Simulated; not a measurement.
## Ir, response to strain

Base system: Ir in the fcc (Cu type) structure (space group Fm-3m, No. 225; a = 3.8713 Å; relaxed with 0.1 eV smearing). Axes: x, y, z lie along the cube axes.

Strains are applied to the cell and any free atomic positions relax; under biaxial strain the out-of-plane vector relaxes too; under stress the whole cell relaxes.

Method: PBE, scalar-relativistic without spin-orbit coupling, earlier PAW set.

Notes on the quantities. pressure: mean of the normal stresses, compression positive; energy relative to the base: free energy F.

```csv
case,pressure,volume per atom,energy relative to the base
base,0.0 GPa,14.50 Å³,0 meV/atom
"biaxial strain +4.79 %, plane normal [001], relaxed out of plane",-15.5 GPa,15.34 Å³,+111 meV/atom
"biaxial strain +4.86 %, plane normal [001], relaxed out of plane",-15.7 GPa,15.35 Å³,+114 meV/atom
"biaxial strain +0.65 %, plane normal [111], relaxed out of plane",-3.2 GPa,…,+2.9 meV/atom
isotropic strain −1.30 %,15.0 GPa,13.95 Å³,…
isotropic strain −1.01 %,11.4 GPa,14.07 Å³,+15 meV/atom
isotropic strain +3.48 %,-27.3 GPa,16.07 Å³,+148 meV/atom
uniaxial strain ε_xx = −1.88 %,7.0 GPa,14.23 Å³,+9.7 meV/atom
"uniaxial stress, 8 GPa tension along x",–,14.62 Å³,+6.6 meV/atom
tensor shear ε_xz = +0.75 %,0.1 GPa,14.50 Å³,+2.6 meV/atom
```

Problem. Complete the table.

Solution. 
- biaxial strain +0.65 %, plane normal [111], relaxed out of plane, volume per atom: 14.65 Å³
- isotropic strain −1.30 %, energy relative to the base: +25 meV/atom

Stability under load was not tested beyond the relaxation. The final runs are not spin-polarised.
